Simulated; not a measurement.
Surface: C(100) 2x1 dimer surface, 2 rows of 3 dimers, 6 layers, bottom layer H-capped and fixed, every top atom capped by H; cell 10.1 x 7.5 Å; H removed to leave two bare sites on neighbouring dimers; about 4 Å thick over the host's atoms, 24 atoms held. The numbers are results of PBE-D3(BJ) (plane waves to 420 eV, PAW), not measurements. k mesh 1 x 2 x 1. Some slab states were started with spin and the others were run without it. Results hold for this slab, coverage and mesh. Energies are static: no zero-point or thermal part. Each state was relaxed from one prepared geometry.

One HF a cell is brought to C(100)-2x1:H with two bare sites on neighbouring dimers. Relaxed result near the molecule:

```
atom   x (Å)  y (Å)  z (Å)
-----  -----  -----  -----
C(17)  2.715  3.148  6.367
C(21)  4.399  4.401  4.670
H(30)  3.168  3.191  7.367
C(33)  2.715  5.655  6.367
H(46)  3.169  5.612  7.367
C(48)  6.146  0.629  6.134
C(50)  5.688  1.888  5.564
C(63)  6.100  3.153  6.368
C(64)  7.741  3.146  6.360
C(65)  5.743  4.401  5.526
H(77)  8.159  3.151  7.374
C(78)  6.100  5.650  6.368
H(93)  5.629  5.562  7.371
F(a0)  4.686  4.412  8.418
H(a1)  5.631  3.239  7.370
```

**Question.** What is the energy change on arrival against the free HF and the slab before, and how much of it is dispersion?

**Answer.** -0.71 eV (negative: bound); the D3 term gives -0.13 eV of it. Bonds to the surface: C(63)-H(a1) 1.11 Å. The HF has split on arrival: its H sits on one bare site, while F hovers over the surface, bonded to no carbon, and the other site is still bare. So this is neither the energy of intact HF on the surface nor that of full dissociation with F on carbon.
